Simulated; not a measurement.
Start from MoN in the NiAs type structure (space group P6_3/mmc, No. 194; a = 2.859 Å, c = 5.685 Å; a cell from a computed database, its experimental status unchecked).

(Cell as relaxed with PBE.)

Levels (PAW, earlier PAW set): PBE (420 eV, spin-orbit coupling left out); PBEsol (420 eV, no SOC).

Each level relaxes its own structure.

```tsv
base	PBE	PBEsol
volume per atom	10.06 Å³	9.78 Å³
lattice parameter a	5.403 bohr	5.349 bohr
band gap	zero	zero
```

It is then changed as follows: Sb replaces 66.7 % of the N, ordered in a cell of 12 atoms (starting symmetry Cm) and fully relaxed.

```tsv
quantity	PBE	PBEsol
volume per atom	16.83 Å³	[?]
band gap	zero	[?]
```

Problem. What does PBEsol give?

Solution. 
- volume per atom, PBEsol: 16.23 Å³
- band gap, PBEsol: zero

PBE's volume per atom lies 0.60 Å³ above PBEsol's (3.7 %); the two agree on the band gap. Neither level is exact; PBEsol is the comparison here, not a measurement.

These are small ordered cells, not random alloys; other orderings at the same x differ. No phonon test of stability was made. The final runs are not spin-polarised.
